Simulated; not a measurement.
**ZnTe: biaxial strain −0.67 %, plane normal [111], relaxed out of plane**

Take ZnTe in the zinc blende structure (space group F-43m, No. 216; a = 6.115 Å) as the base. Axes: x, y, z lie along the cube axes.

Modification: compressive biaxial strain of 0.67 % in the plane normal to [111], as in epitaxy on a mismatched substrate; the out-of-plane cell vector and the atoms relax.

Calculations: unnamed code, r2SCAN, PAW, cutoff 500 eV, no SOC, earlier PAW set. Γ-centred 9×9×9 mesh, Fermi–Dirac width 0.05 eV.

```tsv
quantity	base	changed	shift
energy relative to the base (free energy F)	0 meV/atom	+0.9 meV/atom	+0.9 meV/atom
pressure (mean of the normal stresses, compression positive)	0.1 kbar	4.9 kbar	+4.85 kbar
band gap	1.78 eV	1.81 eV	+0.022 eV
gap character	direct at Γ	direct at Γ	–
electron mass (principal values)	0.11 mₑ (at Γ)	0.11, 0.11, 0.11 mₑ (at Γ)	–
valence-band top at Γ (three highest levels, from the VBM)	0.00, 0.00, 0.00 eV	0.00, 0.00, -0.07 eV	–
valley order (the lowest conduction-band minima on the path, energy above the VBM, named in the base's zone)	Γ 1.78 eV; L along ⟨111⟩ 2.20 eV; a point along ⟨100⟩, about 0.9 Å⁻¹ from Γ 2.55 eV	Γ 1.81 eV; L along [1-11] 2.16 eV; L along [111] 2.28 eV; a point along [100], about 0.9 Å⁻¹ from Γ 2.50 eV	–
out-of-plane strain	–	+0.39 %	–
mean in-plane stress (compression positive)	–	+0.7 GPa	–
```

Final structure (turned so that z lies along the plane normal):

```yaml
crystal:
  lattice:
    - [4.29477, 0.00000, 0.00000]
    - [2.14739, 3.71938, 0.00000]
    - [2.14739, -1.23979, 3.54413]
  atoms:
    - { symbol: Te, position: [0.49884, 0.75058, 0.25174] }
    - { symbol: Zn, position: [0.00116, 0.99942, 0.99826] }
```

Spin-orbit coupling, missing from the scalar runs, can matter with Te. Masses are band curvatures over ±0.01 Å⁻¹ around the edge. One number stands for values within 4 % of each other. Stability against distortions was not tested. k-point labels follow each cell's own Brillouin zone.
